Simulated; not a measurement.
**MgB2, response to strain**

The reference is MgB₂ (space group P6/mmm, No. 191; a = 3.0640 Å, c = 3.4977 Å; relaxed with 0.1 eV smearing). Axes: x lies along a and z along c of the hexagonal cell.

Strains are applied to the cell and any free atomic positions relax.

All numbers come from PBEsol, scalar-relativistic without spin-orbit coupling.

Notes on the quantities. energy relative to the base: free energy F.

```json
[
 {"uniaxial strain ε_xx (%)": "-3", "energy relative to the base (meV/atom)": "11.8"},
 {"uniaxial strain ε_xx (%)": "-2.5", "energy relative to the base (meV/atom)": "8.2"},
 {"uniaxial strain ε_xx (%)": "-2", "energy relative to the base (meV/atom)": "5.2"},
 {"uniaxial strain ε_xx (%)": "-1.5", "energy relative to the base (meV/atom)": "2.9"},
 {"uniaxial strain ε_xx (%)": "-1", "energy relative to the base (meV/atom)": "?"},
 {"uniaxial strain ε_xx (%)": "-0.5", "energy relative to the base (meV/atom)": "0.3"},
 {"uniaxial strain ε_xx (%)": "0", "energy relative to the base (meV/atom)": "0.0"}
]
```

Q: Fit ΔE = Aε² + Bε³ (ε in %) to the rows shown and predict the withheld row.

A: Least squares on the printed values gives A = 1.28 and B = -0.011 meV/atom (largest residual 0.0 meV/atom); this predicts 1.3 meV/atom, and the run gives 1.3 meV/atom, in agreement.

Whether these cells are dynamically stable was not tested. All final runs are without spin polarisation.
